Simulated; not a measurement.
The parent structure is Ta₂O₅ (space group C2, No. 5; a cell from a computed database, its experimental status unchecked).

```
CELL_PARAMETERS angstrom
      2.96222    -2.53816     0.00000
      2.96222     2.53816     0.00000
     -2.64989     0.00000     5.10193
ATOMIC_POSITIONS crystal
  Ta 0.23122 0.15098 0.29224
  Ta 0.84902 0.76878 0.70776
  O  0.63318 0.22415 0.65149
  O  0.77585 0.36682 0.34851
  O  0.24126 0.11196 0.95629
  O  0.88804 0.75874 0.04371
  O  0.27242 0.72758 0.50000
```

Cartesian axes are those of the cell as printed.

One thing is altered: the cell is compressed by 0.50 % along z with no lateral relaxation, atoms relaxed at fixed cell.

Levels (PAW): PBEsol (420 eV, no spin-orbit coupling); PBEsol+SOC (420 eV, spin-orbit coupling included).

The geometry is relaxed with PBEsol.

* **PBEsol lowest conduction level above the VBM at special points**: V₂ 2.40 eV; M₂ 2.85 eV; Y₂ 2.87 eV; C₂ 2.87 eV
* **PBEsol pressure**: 1.27 GPa
* **PBEsol smallest direct gap**: 2.91 eV

With PBEsol+SOC at the same geometry, the lowest conduction level above the VBM at special points becomes V₂ 2.40 eV; M₂ 2.84 eV; Y₂ 2.76 eV; C₂ 2.76 eV (PBEsol: V₂ 2.40 eV; M₂ 2.85 eV; Y₂ 2.87 eV; C₂ 2.87 eV); the pressure decreases by 0.295 GPa, from 1.27 GPa to 0.97 GPa; the smallest direct gap falls by 0.11 eV (2.91 eV → 2.80 eV).

Single points use the geometry relaxed with PBEsol. Differences between runs with and without spin-orbit coupling are approximate. With Ta present, leaving out spin-orbit coupling can change the band edges. The cells carry an imposed strain or load. Stability against distortions was not tested.
